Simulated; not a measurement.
Take Si (space group P6_3/mmc, No. 194; a = 3.8249 Å, c = 6.3247 Å) as the base.

The other end (x = 1) is C (space group P6_3/mmc, No. 194): 5.63 Å³/atom, gap 3.05 eV.

Method: PBEsol (PAW, no spin-orbit coupling).

C replaces a fraction x of Si; each row is one arrangement (x, atoms in the cell, starting space group or random), fully relaxed.

One change was made to it. Results:

The gap character (in this cell's own zone, which can be folded) amounts to indirect, Γ → D; the mixing energy is +0.696 eV/atom; the deviation of the volume from the linear (Vegard-type) interpolation is -10.8 %.

Task: Which of these changes matches the shifts?
A) x(C) = 0.75, 8 atoms, P2/m
B) x(C) = 0.25, 8 atoms, P-6m2
C) x(C) = 0.375, 8 atoms, P3m1

Result: A, x(C) = 0.75, 8 atoms, P2/m. For comparison, the mixing energy in the other runs: x(C) = 0.375, 8 atoms, P3m1 gives +0.03 eV/atom; x(C) = 0.25, 8 atoms, P-6m2 gives +0.27 eV/atom.

Each x is one ordered arrangement in a small cell, which overstates ordering effects compared with a random alloy. Relaxations keep the symmetry of their start, so a distortion to a lower symmetry or another phase is not found. A zero or small gap at this level can be the functional's error rather than a property of the material. k-point labels follow each cell's own Brillouin zone.
